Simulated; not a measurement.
Take CoPtO2 (space group R-3m, No. 166; a = 2.854 Å, c = 17.899 Å (hexagonal axes); non-magnetic) as the base.

Level of theory: plane-wave PAW DFT at the PBE level (unnamed code 420 eV), no SOC.

One change was made to it. Results:

```csv
quantity,base,after
volume per atom,10.52 Å³,10.39 Å³
c/a ratio,6.272,6.291
```

**Question.** Name the change that was made.
(A) pressure 7.5 GPa
(B) pressure −1 GPa
(C) pressure 10 GPa
(D) pressure −2 GPa
(E) pressure 3 GPa

**Answer.** E, pressure 3 GPa. For comparison, the volume per atom in the other runs: pressure 7.5 GPa gives 10.20 Å³; pressure −1 GPa gives 10.57 Å³; pressure 10 GPa gives 10.11 Å³; pressure −2 GPa gives 10.62 Å³.

Load acts through the strain it causes; cell and atoms are relaxed under it. No phonon test of stability was made. Competing high-pressure phases were not computed. Starting moments died away, wholly or in part, for the base; another magnetic solution may exist. No Hubbard U is applied and the magnetic state is the run's own (CoPtO2 not spin-polarised; CoPtO2 non-magnetic); other magnetic orders, which need larger cells, were not tried and can change the gap. The base started in P1 and relaxed to R-3m at this level. All final runs are without spin polarisation. An odd electron count without spin: CoPtO2.
